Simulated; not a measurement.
# By hand: reaction energy

Subject: the reaction energy. Reaction: ZrO2 (P2₁/c) + 2 Cl2 (gas) → ZrCl4 (P2/c) + O2 (gas). A negative value means that the right-hand side lies lower.

ZrCl4 (P2/c), 10 atoms in the cell. Conventional cell: a = 6.349 Å, b = 7.449 Å, c = 6.215 Å, α = 90.00°, β = 108.59°, γ = 90.00°.

ZrO2 (P2₁/c), 12 atoms in the cell. Conventional cell: a = 5.148 Å, b = 5.233 Å, c = 5.322 Å, α = 90.00°, β = 99.45°, γ = 90.00°.

Setting: static, neutral cells (PAW) whose structures rest at the PBE+D3(BJ) level. The program runs with its default PAW set. Other levels take these structures. The lattices are those relaxed with PBE+D3(BJ), so at other levels the solids can be strained. A dispersion term (D3(BJ), or D4 for r2SCAN) was computed beside these levels and is taken off wherever the name lacks it.

Total energies of the cells in eV, at zero smearing width. They compare only within one column; the weights balance every element.

| cell | atoms | weight | r2SCAN |
|---|---|---|---|
| ZrCl4 (P2/c) | 10 | +2 | -17079.22526 |
| ZrO2 (P2₁/c) | 12 | −1 | -21352.90945 |
| O2 (gas) | 2 | +4 | -1131.96020 |
| Cl2 (gas) | 2 | −8 | -2167.03333 |

r2SCAN: 2 × (-17079.22526) − (-21352.90945) + 4 × (-1131.96020) − 8 × (-2167.03333) = 2.885 eV; dividing by 4 gives 0.72 eV.

What follows from the r2SCAN value: Per mole of the reaction as written, 0.721 eV × 96.485 = 69.6 kJ.
